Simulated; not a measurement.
A self-consistent single point of La2Cu2SeSO2 (P4mm, 8 atoms in the cell) with the unnamed code

Computed with PBEsol, PAW files made with PBE (plane waves; the unnamed code).

This input was run:

Unnamed-code input:
```yaml
crystal:
  lattice:
    - [4.061437, 0.000000, 0.000000]
    - [0.000000, 4.061437, 0.000000]
    - [0.000000, 0.000000, 8.768164]
  atoms:
    - { symbol: La, position: [0.500000, 0.500000, 0.858850] }
    - { symbol: La, position: [0.000000, 0.000000, 0.145900] }
    - { symbol: Cu, position: [0.000000, 0.500000, 0.491630] }
    - { symbol: Cu, position: [0.500000, 0.000000, 0.491630] }
    - { symbol: Se, position: [0.000000, 0.000000, 0.668150] }
    - { symbol: S, position: [0.500000, 0.500000, 0.338670] }
    - { symbol: O, position: [0.000000, 0.500000, 0.002590] }
    - { symbol: O, position: [0.500000, 0.000000, 0.002590] }
basis:
  ecutwfc: 420.0
kpoints:
  mp_grid: { grid: [5, 5, 3] }
hamiltonian:
  xc: pbesol
  pseudopotentials: { paw: { folder: ./paw }, kind: paw }
scf:
  occupations: { method: fermi_dirac, width: 0.02 }
output:
  forces: true
  eigenvalues: true
  stress: true
```

Output (repeated stretches shortened):

```
WARN dft: RAYON_NUM_THREADS=1 ignored (pool sized by the plan → 1); use --threads N
Pseudopotentials: kind: paw
Pseudopotential: La, paw, valence charge 11
Pseudopotential: Cu, paw, valence charge 19
Pseudopotential: Se, paw, valence charge 16
Pseudopotential: S, paw, valence charge 6
Pseudopotential: O, paw, valence charge 6
Crystal: 8 atoms, lattice volume = 144.633 Å³
Basis set: ecut = 420 eV, 2821 PW (Γ), exchange–correlation on 60×60×120 points (8 copies of the dense FFT grid, shifted against one another)
Bands: 57, of which v1, the nominal top of the filled ones, is band 47 counted from 1 (46 counted from 0)
Symmetry: 8 space group operations
Space group: P4mm (ITA 99), of the structure as read, at distance tolerance 5.2e-5 Å
k-points: 12 of 75 (time reversal used)
PAW frozen core: La, regenerated for the run's functional, and the local potential with it
PAW frozen core: Cu, regenerated for the run's functional, and the local potential with it
PAW frozen core: Se, regenerated for the run's functional, and the local potential with it
PAW frozen core: S, regenerated for the run's functional, and the local potential with it
PAW frozen core: O, regenerated for the run's functional, and the local potential with it
Initial density: superposition of atomic densities (chi_scale 0.1, normalization cell, long waves kept (reshape's long-wave potential 0.41 eV rms))
Initial wavefunctions: pseudopotential atomic-orbital guess
Eigensolver: davidson
Functional: x = pbesol(κ = 0.804, μ = 0.12345679012345678), c = pbesol(β = 0.046)
SCF iter   1: F=—  HF=-32944.322332 eV  |F-HF|=—  |Δ(HF+E_count)|=         —  Δρ=7.64e-2  dr2=9.82e0  ethr=3.10e-3  ⟨swp⟩=6.8  Hψ=2684  notcnv=0
all-band conjugate gradients solve this SCF's bands
preconditioner: auto → Resta (q_TF=auto, 2.539 Å⁻¹)
SCF iter   2: F=—  HF=-32942.893899 eV  |F-HF|=—  |Δ(HF+E_count)|=    1.43e0  Δρ=2.35e-2  dr2=1.42e0  ethr=3.10e-3  ⟨swp⟩=4.0  Hψ=1394  notcnv=0  defer=19
SCF iter   3: F=—  HF=-32942.667313 eV  |F-HF|=—  |Δ(HF+E_count)|=   2.27e-1  Δρ=1.69e-2  dr2=5.53e-1  ethr=1.51e-3  ⟨swp⟩=3.5  Hψ=1266  notcnv=0  defer=29
SCF iter   4: F=—  HF=-32942.592508 eV  |F-HF|=—  |Δ(HF+E_count)|=   7.48e-2  Δρ=1.25e-2  dr2=1.52e-1  ethr=5.88e-4  ⟨swp⟩=5.4  Hψ=1592  notcnv=0  defer=46
SCF iter   5: F=—  HF=-32942.561483 eV  |F-HF|=—  |Δ(HF+E_count)|=   3.10e-2  Δρ=2.63e-3  dr2=1.48e-2  ethr=1.62e-4  ⟨swp⟩=3.8  Hψ=1144  notcnv=0  defer=59
SCF iter   6: F=—  HF=-32942.562186 eV  |F-HF|=—  |Δ(HF+E_count)|=   7.04e-4  Δρ=9.69e-4  dr2=1.95e-3  ethr=1.57e-5  ⟨swp⟩=4.7  Hψ=1278  notcnv=0  defer=64
SCF iter   7: F=—  HF=-32942.562055 eV  |F-HF|=—  |Δ(HF+E_count)|=   1.31e-4  Δρ=3.39e-4  dr2=2.83e-4  ethr=2.07e-6  ⟨swp⟩=2.5  Hψ=1150  notcnv=0  defer=64
SCF iter   8: F=—  HF=-32942.562059 eV  |F-HF|=—  |Δ(HF+E_count)|=   4.12e-6  Δρ=1.97e-4  dr2=9.45e-5  ethr=3.01e-7  ⟨swp⟩=2.4  Hψ=1149  notcnv=0  defer=64
SCF iter   9: F=—  HF=-32942.562022 eV  |F-HF|=—  |Δ(HF+E_count)|=   3.76e-5  Δρ=5.78e-5  dr2=1.07e-5  ethr=1.00e-7  ⟨swp⟩=2.1  Hψ=1208  notcnv=0  defer=64
SCF iter  10: F=—  HF=-32942.562023 eV  |F-HF|=—  |Δ(HF+E_count)|=   1.00e-6  Δρ=2.60e-5  dr2=1.54e-6  ethr=1.14e-8  ⟨swp⟩=2.0  Hψ=923  notcnv=0  defer=64
SCF iter  11: F=—  HF=-32942.562023 eV  |F-HF|=—  |Δ(HF+E_count)|=   1.12e-8  Δρ=1.35e-5  dr2=2.44e-7  ethr=1.64e-9  ⟨swp⟩=2.0  Hψ=1029  notcnv=0  defer=64
SCF iter  12: F=-32942.562022 eV  HF=-32942.562023 eV  |F-HF|=3.30e-8  |Δ(HF+E_count)|=   2.48e-8  Δρ=5.07e-6  dr2=2.86e-8  ethr=1.06e-10  ⟨swp⟩=14.8  Hψ=3962  notcnv=0
SCF 1 converged in 12 iterations: F = -32942.562022 eV  dr2 = 2.86e-8
SCF converged after 12 iterations
Free energy (F): -32942.562022 eV
Harris-Foulkes:  -32942.562023 eV  (|F-HF|=3.30e-8)
Internal energy: -32942.562022 eV  (E = F + TS)
E sigma→0 (E₀):  -32942.562022 eV
Fermi energy:    11.728346 eV
--- Per-component energies (eV) ---
  E_band       = -1273.240254
  E_kinetic    = 1443.840973
  E_local      = -17966.200553  (includes V_loc(G=0)·N_el)
  E_nonlocal   = 1764.896491
  E_hartree    = 8118.257736
  E_xc         = -733.808617
  E_vxc        = -820.220841  (∫ρ·V_xc dr)
  E_paw        = -17218.122636  (= ΣΔE_a)
  E_vpaw       = -1932.065924  (= ΣTr[D̂ρ^β])
  E_aug_tail   = 0.002988  (compensation charges beyond the density's cutoff)
  E_ewald      = -8353.319860
  E_core_change = 1.891455  (= ΣΔE_core)
  E_smearing   = -0.000000  (= −TS)
  E_closure    = 0.000000  (closes the sum)
  Σ components = -32942.562022   (vs F -32942.562022, Δ=0.00e0)
--- Forces (eV/Å), atoms counted from 1 ---
  atom   1  La     0.00000000    -0.00000000     0.45768034
  atom   2  La    -0.00000000     0.00000000    -0.38755441
  atom   3  Cu    -0.00000000    -0.00000000    -0.11527086
  atom   4  Cu    -0.00000000     0.00000000    -0.11527086
  atom   5  Se    -0.00000000     0.00000000    -0.31115841
  atom   6  S      0.00000000     0.00000000     0.33230969
  atom   7  O      0.00000000    -0.00000000     0.06962215
  atom   8  O     -0.00000000     0.00000000     0.06962215
  max |Σ_I F_I| component: 2.02e-5 eV/Å
--- Stress (GPa, compression-positive) ---
       -6.652694       0.000000      -0.000000
        0.000000      -6.652694       0.000000
       -0.000000       0.000000      -5.955388
  P = ⅓ Tr σ = -6.4203 GPa (-64.203 kbar)
  The stress holds the Pulay correction. Without it, at fixed plane waves, as pw.x and ABINIT print it: P = -6.5623 GPa
--- Band table (eV; the first three rows and the last of 12) ---
  k-point 0: bands = ["-100.4616", "-100.4600", "-58.0251", "-58.0228", "-58.0144", "-58.0144", "-57.9996", "-57.9996", "-36.5742", "-36.5742", "-36.5733", "-36.5645", "-36.5640", "-20.9096", "-20.7093", "-7.8812", "-6.4620", "-4.7155", "-4.7155", [...]
  k-point 1: bands = ["-100.4616", "-100.4600", "-58.0251", "-58.0228", "-58.0144", "-58.0144", "-57.9996", "-57.9996", "-36.5742", "-36.5742", "-36.5733", "-36.5645", "-36.5640", "-20.9096", "-20.7093", "-7.8801", "-6.4620", "-4.7155", "-4.7155", [...]
  k-point 2: bands = ["-100.4615", "-100.4601", "-58.0249", "-58.0230", "-58.0134", "-58.0134", "-58.0006", "-58.0006", "-36.5742", "-36.5742", "-36.5733", "-36.5644", "-36.5640", "-20.8774", "-20.7100", "-7.9199", "-6.9946", "-4.6582", "-4.5434", [...]
  k-point 11: bands = ["-100.4609", "-100.4607", "-58.0240", "-58.0238", "-58.0177", "-58.0103", "-58.0040", "-57.9964", "-36.5742", "-36.5742", "-36.5732", "-36.5641", "-36.5640", "-20.7609", "-20.6916", "-8.1441", "-8.0710", "-4.8456", "-4.6813", [...]
```

The run converged in 12 iterations.

The starting cell comes from a database of computed structures (which also holds hypothetical and non-ambient phases and stackings), without a prior relaxation at this level. Its lattice was rescaled by a random factor within 2.5 % of one. With a pressure of about -6 GPa the cell is away from its equilibrium volume at this level. The unnamed code's pressure includes its estimate of the finite-basis (Pulay) stress.
